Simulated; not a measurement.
Input of the mobility step, PBEsol, finite-displacement electron-phonon coupling, linearised Boltzmann equation, Si (Fd-3m). Condition of this run: measured lattice constant, not relaxed.

Input:
```
crystal:
  lattice:
    - [0.0, 2.715, 2.715]
    - [2.715, 0.0, 2.715]
    - [2.715, 2.715, 0.0]
  atoms:
    - { symbol: Si, position: [0.0, 0.0, 0.0] }
    - { symbol: Si, position: [0.25, 0.25, 0.25] }
kpoints:
  mp_grid: { grid: [8, 8, 8] }
hamiltonian:
  xc: pbesol
  pseudopotentials: { kind: paw }
scf:
  occupations: { method: fixed }
phonons:
  supercell: [4, 4, 4]
  carrier_mobility: { temperatures: [150, 200, 250, 300, 350, 400, 500, 600] }
```

An excerpt of its output:

```
--- Carrier mobility (electrons): potentials and phonons of a 4×4×4 supercell ---
  scattering by the run's harmonic phonons alone; scattering by impurities, by other carriers and their screening is left out, and so is spin–orbit coupling
  band edge at 6.6466 eV
  valley at (0.0000 0.4200 0.4200), 6 points alike, 0.00 meV above the edge
  a displaced site's charge and quadrupole, each over the dielectric constant: up to 0.000 e and 0.534 e·Å; the charges' sum missed by 0.097 e
  the run chose the mesh 100×100×100 (1.5 steps from a valley's bottom to the thermal energy of 150 K, as the couplings on a denser one leave too little of the memory); type phonons.carrier_mobility.mesh for another
  mobility, cm²/(V·s), of a tensor a third of its trace; what the velocities' spread within the cells of the mesh adds; mean energy transported, in kT; Lorenz number, in (k/e)²:
           mesh  steps/k_T     T (K)         cm⁻³     solution         MRTA        SERTA  in cells    energy    Lorenz
    100×100×100       1.47    150.00          few     6.9926e3     6.9645e3     6.7036e3    7.79 %     1.804     1.362
    100×100×100       1.70    200.00          few     3.7339e3     3.7227e3     3.5989e3    5.95 %     1.730     1.240
    100×100×100       1.90    250.00          few     2.2474e3     2.2423e3     2.1765e3    4.89 %     1.678     1.222
    100×100×100       2.08    300.00          few     1.4781e3     1.4754e3     1.4369e3    4.20 %     1.645     1.244
    100×100×100       2.25    350.00          few     1.0374e3     1.0359e3     1.0114e3    3.71 %     1.623     1.279
    100×100×100       2.40    400.00          few     7.6410e2     7.6317e2     7.4673e2    3.35 %     1.609     1.319
    100×100×100       2.69    500.00          few     4.5943e2     4.5901e2     4.5059e2    2.82 %     1.597     1.403
    100×100×100       2.94    600.00          few     3.0401e2     3.0378e2     2.9897e2    2.46 %     1.599     1.486
       50×50×50       0.74    150.00          few     7.4071e3     7.3775e3     7.2972e3   30.54 %     1.739     1.364
       50×50×50       0.85    200.00          few     3.8434e3     3.8317e3     3.7869e3   23.70 %     1.697     1.245
       50×50×50       0.95    250.00          few     2.2860e3     2.2807e3     2.2545e3   19.64 %     1.659     1.228
       50×50×50       1.04    300.00          few     1.4952e3     1.4924e3     1.4760e3   16.93 %     1.633     1.250
       50×50×50       1.12    350.00          few     1.0465e3     1.0450e3     1.0340e3   14.99 %     1.616     1.285
       50×50×50       1.20    400.00          few     7.6972e2     7.6876e2     7.6111e2   13.50 %     1.605     1.324
       50×50×50       1.34    500.00          few     4.6218e2     4.6175e2     4.5762e2   11.39 %     1.596     1.406
       50×50×50       1.47    600.00          few     3.0571e2     3.0547e2     3.0304e2    9.95 %     1.598     1.487
  SERTA leaves out what is scattered into a state
  not converged in the mesh: from the mesh of half the divisions the mobility moves by up to 5.93 %; 7.8 % of it stand in the velocities' spread within the cells; MRTA moves by up to 5.93 %
  the changes of the potential over all sites missed a rigid shift's by 0.01 % (the site terms' by 0.88 %)
  the long waves of the potentials, up to 0.501 1/Å, are read off 3 elongated supercells
  the phonons are corrected at the wavevectors of the elongated supercells: the repeat alone misses a frequency there by up to 8.90 %, and what leaves one of them out by up to 5.83 %
```

Scattering by harmonic phonons alone: no impurities, screening or carrier-carrier scattering, bands fixed at 0 K. From a coarser fine mesh the values given move by up to 6 %. The mesh was bound by memory.
